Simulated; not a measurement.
Start of a relaxation of (SrZrO3)3/(KTaO3)4 cubic perovskite (001) superlattice on SrZrO3 (SrZrO3 held in this type, which need not be the stable form; untilted, as the cell's symmetry holds it, where a distortion can lie lower):

```yaml
crystal:
  lattice:
    - [4.17207, 0.00000, 0.00000]
    - [0.00000, 4.17207, 0.00000]
    - [0.00000, 0.00000, 28.25203]
  atoms:
    - { symbol: Sr, position: [0.00000, 0.00000, 0.00000] }
    - { symbol: O, position: [0.50000, 0.50000, 0.00000] }
    - { symbol: Zr, position: [0.50000, 0.50000, 0.07384] }
    - { symbol: O, position: [0.50000, 0.00000, 0.07384] }
    - { symbol: O, position: [0.00000, 0.50000, 0.07384] }
    - { symbol: Sr, position: [0.00000, 0.00000, 0.14767] }
    - { symbol: O, position: [0.50000, 0.50000, 0.14767] }
    - { symbol: Zr, position: [0.50000, 0.50000, 0.22151] }
    - { symbol: O, position: [0.50000, 0.00000, 0.22151] }
    - { symbol: O, position: [0.00000, 0.50000, 0.22151] }
    - { symbol: Sr, position: [0.00000, 0.00000, 0.29535] }
    - { symbol: O, position: [0.50000, 0.50000, 0.29535] }
    - { symbol: Zr, position: [0.50000, 0.50000, 0.36918] }
    - { symbol: O, position: [0.50000, 0.00000, 0.36918] }
    - { symbol: O, position: [0.00000, 0.50000, 0.36918] }
    - { symbol: K, position: [0.00000, 0.00000, 0.44091] }
    - { symbol: O, position: [0.50000, 0.50000, 0.44091] }
    - { symbol: Ta, position: [0.50000, 0.50000, 0.51054] }
    - { symbol: O, position: [0.50000, 0.00000, 0.51054] }
    - { symbol: O, position: [0.00000, 0.50000, 0.51054] }
    - { symbol: K, position: [0.00000, 0.00000, 0.58016] }
    - { symbol: O, position: [0.50000, 0.50000, 0.58016] }
    - { symbol: Ta, position: [0.50000, 0.50000, 0.64978] }
    - { symbol: O, position: [0.50000, 0.00000, 0.64978] }
    - { symbol: O, position: [0.00000, 0.50000, 0.64978] }
    - { symbol: K, position: [0.00000, 0.00000, 0.71940] }
    - { symbol: O, position: [0.50000, 0.50000, 0.71940] }
    - { symbol: Ta, position: [0.50000, 0.50000, 0.78903] }
    - { symbol: O, position: [0.50000, 0.00000, 0.78903] }
    - { symbol: O, position: [0.00000, 0.50000, 0.78903] }
    - { symbol: K, position: [0.00000, 0.00000, 0.85865] }
    - { symbol: O, position: [0.50000, 0.50000, 0.85865] }
    - { symbol: Ta, position: [0.50000, 0.50000, 0.92827] }
    - { symbol: O, position: [0.50000, 0.00000, 0.92827] }
    - { symbol: O, position: [0.00000, 0.50000, 0.92827] }
```

These are PBE (plane waves to 420 eV, PAW) values and carry that method's errors. Scalar-relativistic, without spin–orbit coupling; the runs are not spin-polarised. Its k-point mesh 9×9×2, Fermi–Dirac width 0.05 eV.

Held fixed: cell quantities a, b, angles; free forces relaxed under 0.02 eV/Å.

Q: What does it relax into, and how much energy is released?

A: The energy falls by 1.448 eV, and the end has space group P4mm, which the start had and the run cannot lower.

```yaml
crystal:
  lattice:
    - [4.17207, 0.00000, 0.00000]
    - [0.00000, 4.17207, 0.00000]
    - [0.00000, 0.00000, 28.56774]
  atoms:
    - { symbol: Sr, position: [0.00000, 0.00000, 0.00508] }
    - { symbol: O, position: [0.50000, 0.50000, 0.99717] }
    - { symbol: Zr, position: [0.50000, 0.50000, 0.07481] }
    - { symbol: O, position: [0.50000, 0.00000, 0.06701] }
    - { symbol: O, position: [0.00000, 0.50000, 0.06701] }
    - { symbol: Sr, position: [0.00000, 0.00000, 0.15550] }
    - { symbol: O, position: [0.50000, 0.50000, 0.14504] }
    - { symbol: Zr, position: [0.50000, 0.50000, 0.22222] }
    - { symbol: O, position: [0.50000, 0.00000, 0.21504] }
    - { symbol: O, position: [0.00000, 0.50000, 0.21504] }
    - { symbol: Sr, position: [0.00000, 0.00000, 0.30351] }
    - { symbol: O, position: [0.50000, 0.50000, 0.29281] }
    - { symbol: Zr, position: [0.50000, 0.50000, 0.36897] }
    - { symbol: O, position: [0.50000, 0.00000, 0.36119] }
    - { symbol: O, position: [0.00000, 0.50000, 0.36119] }
    - { symbol: K, position: [0.00000, 0.00000, 0.44238] }
    - { symbol: O, position: [0.50000, 0.50000, 0.44257] }
    - { symbol: Ta, position: [0.50000, 0.50000, 0.51065] }
    - { symbol: O, position: [0.50000, 0.00000, 0.51172] }
    - { symbol: O, position: [0.00000, 0.50000, 0.51172] }
    - { symbol: K, position: [0.00000, 0.00000, 0.58109] }
    - { symbol: O, position: [0.50000, 0.50000, 0.58179] }
    - { symbol: Ta, position: [0.50000, 0.50000, 0.65019] }
    - { symbol: O, position: [0.50000, 0.00000, 0.65125] }
    - { symbol: O, position: [0.00000, 0.50000, 0.65125] }
    - { symbol: K, position: [0.00000, 0.00000, 0.72007] }
    - { symbol: O, position: [0.50000, 0.50000, 0.72110] }
    - { symbol: Ta, position: [0.50000, 0.50000, 0.78962] }
    - { symbol: O, position: [0.50000, 0.00000, 0.79061] }
    - { symbol: O, position: [0.00000, 0.50000, 0.79061] }
    - { symbol: K, position: [0.00000, 0.00000, 0.85856] }
    - { symbol: O, position: [0.50000, 0.50000, 0.86037] }
    - { symbol: Ta, position: [0.50000, 0.50000, 0.92987] }
    - { symbol: O, position: [0.50000, 0.00000, 0.93184] }
    - { symbol: O, position: [0.00000, 0.50000, 0.93184] }
```
